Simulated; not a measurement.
The parent structure is Al in the fcc (Cu type) structure (space group Fm-3m, No. 225).

```
CELL_PARAMETERS angstrom
      0.00000     2.01999     2.01999
      2.01999     0.00000     2.01999
      2.01999     2.01999     0.00000
ATOMIC_POSITIONS crystal
  Al 0.00000 0.00000 0.00000
```

The other end (x = 1) is Cu in the fcc (Cu type) structure (space group Fm-3m, No. 225): 11.95 Å³/atom, gap zero.

Level of theory: PBE, PAW, 420 eV (scalar-relativistic without spin-orbit coupling), earlier PAW set.

For the base:

| Property | Value |
|---|---|
| Shortest interatomic distance | 2.857 Å |

Perturbation: a fraction x = 0.25 of the Al sites is given to Cu, ordered in a cell of 4 atoms (starting symmetry C2/m) and fully relaxed.

Starting cell:

```yaml
crystal:
  lattice:
    - [0.00000, -1.97255, -1.97255]
    - [-1.97255, -1.97255, 3.94509]
    - [-3.94509, 1.97255, -1.97255]
  atoms:
    - { symbol: Al, position: [0.00000, 0.00000, 0.00000] }
    - { symbol: Al, position: [0.50000, 0.00000, 0.50000] }
    - { symbol: Al, position: [0.75000, 0.50000, 0.25000] }
    - { symbol: Cu, position: [0.25000, 0.50000, 0.75000] }
```

Q: Predict the new mixing energy.

A: The mixing energy amounts to -0.05 eV/atom (to 0.01 eV only: unlike meshes or grids).

Q: What happens to the shortest interatomic distance?

A: The shortest interatomic distance shrinks by 0.176 Å, from 2.857 Å to 2.681 Å.

These are small ordered cells, not random alloys; other orderings at the same x differ. Stability against distortions was not tested. The final runs are not spin-polarised.
